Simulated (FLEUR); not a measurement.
```
ZrS2
1.0
    3.66000     0.00000     0.00000
   -1.83000     3.16965     0.00000
    0.00000     0.00000    18.73000
Zr S
2 4
Direct
  0.00068   0.00300   0.34588
  0.98295   0.99182   0.65295
  0.35293   0.66932   0.42205
  0.67626   0.32408   0.26821
  0.32908   0.67102   0.73165
  0.65810   0.34075   0.57926
```

Level of theory: PBE, all-electron FLAPW (FLEUR, film geometry), scalar-relativistic valence in FLEUR.

The set-up and first iterations of a FLEUR log for a (001) slab of ZrS2 (cut from a parent of space group no. 164; 6 atoms in the cell):

```
      Welcome to FLEUR        (www.flapw.de)
      MaX-Release 8.1          (www.max-centre.eu)

 ========== k-point set info ==========
 Selected k-point list: default-1
 k-point list type: mesh
 5 x 5 x 1
 Number of k points: 13

 ------------Calculation Setup---------------------------
 Number of basis functions:         1719
 Iteration:     1   Distance:       9.53598782 me/bohr^3
 Iteration:     2   Distance:       8.81385278 me/bohr^3
 Iteration:     3   Distance:       3.76685698 me/bohr^3
 Iteration:     4   Distance:       3.53550664 me/bohr^3
 Iteration:     5   Distance:       1.00580784 me/bohr^3
```

Q: How does the run end?

A: The run converged in 34 iterations. Its thresholds were met; that alone does not show that basis and mesh suffice. It ends on: free energy E − TS -239339.3537 eV; top of the valence band (on the code's own zero) -6.58 eV; gap on the k-point mesh 1.13 eV. The log goes on:

```
   [... 25 lines left out ...]
 Iteration:    31   Distance:       0.00001634 me/bohr^3
 Iteration:    32   Distance:       0.00001227 me/bohr^3
 Iteration:    33   Distance:       0.00001200 me/bohr^3
 Iteration:    34   Distance:       0.00000517 me/bohr^3
 Reset of history
 Run finished successfully
 Stop message:
   Structural relaxation: new displacements generated

[file out, last iteration]
             iter=     35
[...]
          vacuum :                            -0.0016286401
 9990nmzxy=  100
 9992nmzdiff=  153
 9992nmzdiff=  153
          vacuum :                            -0.0201357116
          total density-effective poten   -1.4268055216E+04
          vacuum :                            -0.0176288642
          total charge density-energy d   -3.3132403630E+02
 Updated energy parameters for spin:           1
[...]
 fermi energy and band-weighting factors:

[...]
FERMIE:
          first approx. to ef    (T=0)  :  -0.241749 htr   (energy of the highest occ. eigenvalue)
          number of occ. states  (T=0)  :        312
          first approx. to seigv (T=0)  : -36.043531 htr
          sum of weights of occ. states :  24.000000
          sum of semicore charge        :   0.000000 e
   [... lines left out ...]
          total moment                 =     0.00000
 Direct bandgap for spin            1 :    5.9072010415899573E-002  Htr
 ---->    free energy=                     -8795.5590188871 htr
   [... lines left out ...]
                       FX_TOT=-0.003366 FY_TOT=-0.002616 FZ_TOT= 0.004989
 TOTAL FORCE FOR ATOM TYPE=  4  X= -3.360   Y=  1.941   Z= -8.202
                       FX_TOT=-0.000924 FY_TOT= 0.003289 FZ_TOT=-0.002409
 TOTAL FORCE FOR ATOM TYPE=  5  X=  3.414   Y= -1.971   Z=  8.202
                       FX_TOT=-0.001784 FY_TOT=-0.000033 FZ_TOT=-0.000102
 TOTAL FORCE FOR ATOM TYPE=  6  X= -3.543   Y=  2.041   Z=  2.808
                       FX_TOT= 0.001334 FY_TOT=-0.003298 FZ_TOT=-0.013037
```

For comparison: a first run was changed to give this one (atoms moved at random; dVac: 22.34 bohr → 22.12 bohr; dTilda: 24.84 bohr → 24.62 bohr), and from it to this one the free energy rises by 8.5 meV/atom and the gap on the mesh moves little (1.129 to 1.128 eV).

The starting cell has typed, rounded lattice constants, without a prior relaxation at this level. The slab is cut from that crystal, and its faces are unrelaxed. For this run, on top of that: atoms moved at random. Spin polarisation is off, though cut faces can carry moments; a gap of a slab can lie between surface states. Values depend on the basis (sphere radii, cutoffs, local orbitals), which need not be converged.

FLEUR gives forces in its relaxation mode, with a further iteration, so its stop message speaks of a relaxation.

The run was DFT, PBE, all-electron FLAPW (FLEUR, film geometry), scalar-relativistic valence. Main settings of its input:

```
setting                        value
--------------------  --------------
Kmax                      4.6 1/bohr
GmaxXC                   13.8 1/bohr
xcFunctional                     pbe
jspins                             1
l_soc                              F
mode                           gauss
fermiSmearingEnergy   0.00367493 Htr
mesh (inpgen div1-3)           5 5 1
inpgen gamma flag              false
Gmax                     13.8 1/bohr
numbands                           0
maxIterBroyd                      40
```
